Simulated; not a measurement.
# Pt: response to strain

Take Pt in the fcc (Cu type) structure (space group Fm-3m, No. 225; a = 3.972 Å; relaxed with 0.1 eV smearing) as the base. Axes: x, y, z lie along the cube axes.

Strains are applied to the cell and any free atomic positions relax; under biaxial strain the out-of-plane vector relaxes too.

Method: PBE, without spin-orbit coupling.

Candidates:
(a) biaxial strain +0.42 %, plane normal [111], relaxed out of plane
(b) biaxial strain +1.67 %, plane normal [111], relaxed out of plane
(c) biaxial strain −1.67 %, plane normal [111], relaxed out of plane
(d) biaxial strain −0.42 %, plane normal [111], relaxed out of plane
(e) biaxial strain −0.83 %, plane normal [111], relaxed out of plane

Notes on the quantities. in-plane stress: mean in-plane stress (compression positive).

Task: Order them by in-plane stress, lowest first.

Result: (b) biaxial strain +1.67 %, plane normal [111], relaxed out of plane (-4.7 GPa), (a) biaxial strain +0.42 %, plane normal [111], relaxed out of plane (-1.3 GPa), (d) biaxial strain −0.42 %, plane normal [111], relaxed out of plane (+1.3 GPa), (e) biaxial strain −0.83 %, plane normal [111], relaxed out of plane (+2.7 GPa), (c) biaxial strain −1.67 %, plane normal [111], relaxed out of plane (+5.9 GPa)

Whether these cells are dynamically stable was not tested. All final runs are without spin polarisation.
